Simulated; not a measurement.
The parent structure is ZnS in the zinc blende structure (space group F-43m, No. 216; a = 5.4435 Å). Axes: x, y, z lie along the cube axes.

Calculations: PBE/PAW, no SOC, earlier PAW set.

Before the change:

| Item | Result |
|---|---|
| Band gap | 2.01 eV |

Now apply this change: a free-standing slab of 4 layers (8 atoms, 2 a layer) is cut normal to [110], with 15 Å of vacuum and the in-plane cell held at bulk.

**Question.** How does this affect the gap character, change of the spacing d23 from its bulk value of 1.925 Å and band gap?

**Answer.** The gap character comes out as direct at Γ; the change of the spacing d23 from its bulk value of 1.925 Å is +4.2 %; the band gap rises by 0.41 eV to 2.42 eV.

Whether these cells are dynamically stable was not tested. Labels are those of the standard path for the cell's own space group.
